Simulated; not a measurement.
GaP under load (space group R3m), r2SCAN with spin-orbit coupling, rigid bands. Condition of this run: uniaxial stress along [111] of -1.4 GPa (compression positive) (the target of the relaxation). Band gap 1.78 eV, N_c = 4.00e19 cm⁻³ and N_v = 1.34e19 cm⁻³ at 300 K, conductivity masses of 0.342 mₑ (electrons) and 0.450 mₑ (holes). Take k_BT = 0.02585 eV.

Q: Find the intrinsic carrier density and the intrinsic Fermi level.

A: n_i = √(N_c N_v) exp(−E_g/2k_BT) = 2.32e19 × exp(−34.43) = 2.6e4 cm⁻³. The level lies (k_BT/2) ln(N_v/N_c) = -14 meV from mid-gap (positive towards the conduction band). Each 0.1 eV added to the gap lowers n_i by a factor of 6.9.

Q: What thermal injection velocity √(2k_BT/πm) limits a ballistic channel?

A: 9.20e6 cm/s for electrons and 8.02e6 cm/s for holes, a ratio of √(m_h/m_e) = 1.15, for dilute carriers.

Q: A film of it is 8 nm thick. Estimate the confinement energies in an infinite well.

A: ħ²π²/(2m t²) = 0.376 eV·nm²/(m/mₑ × t²) gives 17.2 meV for electrons and 13.1 meV for holes, so the gap would widen to about 1.81 eV. Finite barriers and nonparabolic bands lower this, and with several valleys or bands the heaviest mass along the normal sets the lowest level, not this average.

Rigid bands with the computed gap; masses take one relaxation time for all states. Geometry: cell and atoms relaxed with PBEsol.
